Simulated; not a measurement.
**ZnCu2SnS4, pressure series**

Take ZnCu2SnS4 (space group I-4, No. 82; a = 5.317 Å, c = 10.643 Å) as the base.

Cell and atoms are relaxed at each pressure.

Method: LDA, without spin-orbit coupling.

| case | band gap | shortest interatomic distance |
|---|---|---|
| base | 0.14 eV | 2.245 Å |
| pressure 0.9 GPa | 0.17 eV | 2.237 Å |
| pressure 2.1 GPa | 0.21 eV | 2.228 Å |
| pressure 4.5 GPa | 0.27 eV | … |
| pressure 9 GPa | 0.38 eV | 2.181 Å |
| pressure 15 GPa | 0.51 eV | 2.148 Å |
| pressure 22.5 GPa | … | 2.115 Å |
| pressure 30 GPa | … | 2.088 Å |

Problem. Fill in the withheld entries from the trend.

Solution. 
- pressure 4.5 GPa, shortest interatomic distance: 2.210 Å
- pressure 22.5 GPa, band gap: 0.65 eV
- pressure 30 GPa, band gap: 0.76 eV

Load acts through the strain it causes; cell and atoms are relaxed under it. No phonon test of stability was made. Competing high-pressure phases were not computed. All final runs are without spin polarisation. The zero or small gap of ZnCu2SnS4 can change with the level of theory.
